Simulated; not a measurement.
Consider a 12-atom supercell of MgB₂ (space group P6/mmm, No. 191; a = 3.0743 Å, c = 3.5275 Å) at its relaxed geometry.

(Cell as relaxed with PBE.)

Levels (PAW): PBE (420 eV, without spin-orbit coupling); PBEsol (420 eV, no spin-orbit coupling).

Each level relaxes its own structure.

Modification: a neutral Be on a B site, atoms relaxed at fixed cell, starting from a slightly rattled geometry.

```csv
quantity,PBE,PBEsol
pressure,7.1 GPa,?
largest displacement of a host atom from its site in the perfect cell,0.11 Å,?
```

Predict the PBEsol column.


- pressure, PBEsol: 7.2 GPa
- largest displacement of a host atom from its site in the perfect cell, PBEsol: 0.10 Å

PBE's pressure lies 0.16 GPa below PBEsol's. Neither level is exact; PBEsol is the comparison here, not a measurement.

The cell is small, so the values are those of an ordered compound at a high defect concentration; dilute-limit values will differ. The final runs are not spin-polarised.
